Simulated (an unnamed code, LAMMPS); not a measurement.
Σ65 (740) [001] symmetric tilt, annealed from start 1, in Al (fcc). Cell 32.58 × 16.17 × 26.91 Å, Al832, 832 atoms. Prepared with Mendelev's EAM (Al_mm.eam.fs) in LAMMPS: 40 ps at 600 K, cooling over 40 ps and minimisation with the cell free along the normal, at the potential's lattice parameter; then scaled to the PBE one. 

Basis: localised support functions (accuracy medium) on a full density matrix. k-points: zone centre alone; occupations: Fermi-Dirac, 0.10 eV; spin polarisation not allowed. No spin-orbit coupling.

**Question.** Estimate the bonding that PBE, support functions at accuracy medium on the grid of 420 eV in the unnamed code returns for this input.

**Answer.** 
coordination (neighbours within 3.351 Å): 11.5 % 10-fold, 17.3 % 11-fold, 69.2 % 12-fold, 1.9 % 13-fold
Al-Al bonds, mean ± spread: 2.871 ± 0.089 Å
pressure: -0.41 GPa
